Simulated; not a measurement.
The parent structure is AgI in the rock salt structure (space group Fm-3m, No. 225; a = 6.031 Å; a model cell, its experimental status unchecked).

Now apply this change: the cell is scaled by 0.9921 in all directions; the atoms relax in the strained cell.

Levels (PAW): PBE-D3(BJ) (420 eV, scalar-relativistic without spin-orbit coupling); HSE06 (420 eV, no SOC); PBE+SOC (420 eV, spin-orbit coupling included).

One geometry, relaxed with PBE-D3(BJ), under each level:

```tsv
level	band gap	lowest conduction level above the VBM at special points	electron mass	hole mass
PBE-D3(BJ)	0.49 eV	X 0.49 eV; Γ 1.09 eV; K 2.00 eV	0.45 mₑ along k, 0.22 mₑ across (at X)	–
HSE06	1.60 eV	X 1.60 eV; Γ 2.28 eV; K 3.12 eV	–	–
PBE+SOC	0.24 eV	X 0.24 eV; Γ 0.85 eV; K 1.76 eV; U 1.76 eV	0.45 mₑ along k, 0.22 mₑ across (at X)	0.92 mₑ along k, 0.25 mₑ across (at L)
```

Single points use the geometry relaxed with PBE-D3(BJ). HSE06 was sampled on its mesh, a few special points and the semilocal edge points, so its gap is an upper bound. The spin-orbit shifts are approximate. With I present, leaving out spin-orbit coupling can change the band edges. Effective masses come from finite differences of ±0.01 Å⁻¹. Along k means along the line from Γ to the band edge. No phonon test of stability was made. The base started in Pnma and relaxed to Fm-3m at this level. This is not the structure that AgI has at room temperature and ambient pressure. A zero or small gap of AgI under isotropic strain −0.79 % can be the functional's error rather than a property of the material.
